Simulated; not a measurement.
# A constructed model of the (0001) surface of wurtzite CdSe (in the relaxation 1 Cd–In, 1 In–Se bonds broke), Cd-terminated, 2x2 In adatom at T4 (bottom of the slab: 2 H on 4 bottom sites)

Calculation: PBE (plane waves to 420 eV, PAW).

Model: 35-atom slab, 15.0 Å thick at the start with caps and adatoms, 3x3x1 mesh, Fermi-Dirac 0.025 eV, dipole correction, 8 atoms held, the rest relaxed; start symmetry kept, larger cells not searched; spin-polarised, ending with about 0.4 μB a cell, a value that depends on the mesh; orders that need a larger cell were not tried, no spin-orbit, no U. The slab shows no gap over 0.04 eV on its mesh. In PBE it is, or lies within 0.01 eV a 1x1 cell of, the lowest of the 2 structures of its composition computed so far; subsurface sites and larger cells were not tried.

The work function of the top face is 3.46 eV and the energy released by relaxation is 1.83 eV. The cost is about 2.8 core-hours (a rough figure).
